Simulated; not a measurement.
Free surfaces of fcc Al compared: ab-initio MD of thin slabs with both faces free, started from the bulk cut in vacuum, in-plane cell fixed at 1.012 times the relaxed lattice, 3.9 to 10.0 ps sampled. Level of theory: PBE (plane waves, PAW). No spin polarisation or spin-orbit coupling; a denser in-plane k-mesh moved forces by up to 0.07 eV/Å rms. Plane spacings weren't converged with k-mesh or slab thickness, so small changes in them may not carry over to the surface of a thick crystal. No plane showed diffusion. Mean-square motions measure the thermal (phonon) amplitude about each atom's mean position. The slabs differ in thickness, cell width and sampled time as well as in face, so differences in these motions between rows can't be put down to the face alone. Each slab has two middle planes, of which one is given. The cells admit only reconstructions that fit them. Atoms in a flat, unreconstructed plane are equivalent, so spreads of site heights far below the thermal amplitude can come from the finite sampling alone and don't show buckling. Bonds are counted up to Al-Al 3.5 Å.

| face | T (K) | mean-square normal motion, outer planes (Å²) | the same, middle plane (Å²) | change of the outer plane spacing from the bulk cut (%) | spread of site heights in the outer planes (Å) | coordination in the outer planes |
|---|---|---|---|---|---|---|
| (100), 6 planes, 48 atoms | 475 | ___ | ___ | ___ | ___ | ___ |
| (111), 4 planes, 64 atoms | 467 | 0.038 | 0.023 | 1 | 0.02 | 9.0 |

Some entries are withheld; supply them.


- (100), 6 planes, 48 atoms, mean-square normal motion, outer planes (Å²): 0.026
- (100), 6 planes, 48 atoms, the same, middle plane (Å²): 0.015
- (100), 6 planes, 48 atoms, change of the outer plane spacing from the bulk cut (%): 1
- (100), 6 planes, 48 atoms, spread of site heights in the outer planes (Å): 0.01
- (100), 6 planes, 48 atoms, coordination in the outer planes: 8.0
